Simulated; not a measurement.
The parent structure is SrO in the rock salt structure (space group Fm-3m, No. 225; a = 5.1225 Å).

Structures relaxed with PBEsol (plane waves to 420 eV, PAW, spin-orbit coupling left out).

Base:

Simulated powder pattern, Cu Kα1, λ = 1.54056 Å (kinematic, ideal powder, no thermal factors, no anomalous dispersion; the 8 strongest lines at most, above 2 %, up to 2θ = 90°):

```
2θ (°)  I/Imax (%)    hkl
------  ----------  -----
30.19           90  (111)
35.00          100  (200)
50.34           67  (220)
59.83           42  (311)
62.79           22  (222)
73.95         10.0  (400)
81.91           18  (331)
84.52           28  (420)
```

Perturbation: every O is replaced by Te, then cell and atoms are relaxed.

### Question
Predict the new powder pattern.

### Answer

Simulated powder pattern, Cu Kα1, λ = 1.54056 Å (kinematic, ideal powder, no thermal factors, no anomalous dispersion; the 8 strongest lines at most, above 2 %, up to 2θ = 90°):

```tsv
2θ (°)	I/Imax (%)	hkl
26.97	100	(200)
38.51	77	(220)
47.64	28	(222)
55.60	13	(400)
62.85	36	(420)
69.66	26	(422)
82.53	8.4	(440)
88.78	18	(442)
```

The indices refer to each structure's own conventional cell; one index is shown for lines that coincide.

Whether these cells are dynamically stable was not tested.

The program is a first-principles code.
